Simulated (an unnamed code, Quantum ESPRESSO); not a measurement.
An unnamed-code input for a self-consistent single point of LiBr (Fm-3m, 2 atoms in the cell) (DFT, LDA (PW92), plane waves, PAW files made with PBE):

Unnamed-code input:
```yaml
crystal:
  lattice:
    - [0.000000, 2.668236, 2.668236]
    - [2.668236, 0.000000, 2.668236]
    - [2.668236, 2.668236, 0.000000]
  atoms:
    - { symbol: Li, position_ang: [0.000000, 0.000000, 0.000000] }
    - { symbol: Br, position_ang: [2.668236, 2.668236, 2.668236] }
kpoints:
  mp_grid: { grid: [10, 10, 10] }
hamiltonian:
  xc: lda
  pseudopotentials: { paw: { folder: ./paw }, kind: paw }
scf:
  occupations: { method: fermi_dirac, width: 0.01 }
output:
  forces: true
  eigenvalues: true
  stress: true
```

### Question
Translate this input to Quantum ESPRESSO.

### Answer
This is the input that was run; spellings and numerical settings could be chosen otherwise.

```fortran
&CONTROL
   calculation = 'scf',
   prefix = 'LiBr',
   outdir = './work',
   pseudo_dir = './',
   tprnfor = .true.,
   tstress = .true.,
/
&SYSTEM
   ibrav = 0,
   nat = 2,
   ntyp = 2,
   ecutwfc = 40,
   ecutrho = 200,
   occupations = 'smearing',
   smearing = 'fd',
   degauss = 0.000734986,
/
&ELECTRONS
   conv_thr = 1.0d-10,
/
ATOMIC_SPECIES
Li     6.9400  li_lda_v1.4.uspp.F.UPF
Br    79.9040  br_lda_v1.4.uspp.F.UPF
CELL_PARAMETERS {angstrom}
   0.000000000     2.668236000     2.668236000
   2.668236000     0.000000000     2.668236000
   2.668236000     2.668236000     0.000000000
ATOMIC_POSITIONS {angstrom}
Li    0.000000000    0.000000000    0.000000000
Br    2.668236000    2.668236000    2.668236000
K_POINTS {automatic}
10 10 10  0 0 0
```

Basis, cutoffs, solver keys and any potentials are the target program's own. This input uses DFT, LDA (PZ), plane waves, GBRV 1.5 ultrasoft (LDA) pseudopotentials. LDA parametrisations can differ slightly between programs. Both were run: pressure -0.50 GPa in the unnamed code and -0.50 in Quantum ESPRESSO; gap on the mesh 5.064 eV in the unnamed code and 5.062 in Quantum ESPRESSO. The unnamed code's pressure is the one without its finite-basis correction.

On Quantum ESPRESSO: the starting cell comes from a database of computed structures (which also holds hypothetical and non-ambient phases and stackings), without a prior relaxation at this level. For this run, on top of that: lattice scaled by 0.98.

On the unnamed code: the starting cell comes from a database of computed structures (which also holds hypothetical and non-ambient phases and stackings), without a prior relaxation at this level. For this run, on top of that: lattice scaled by 0.98.
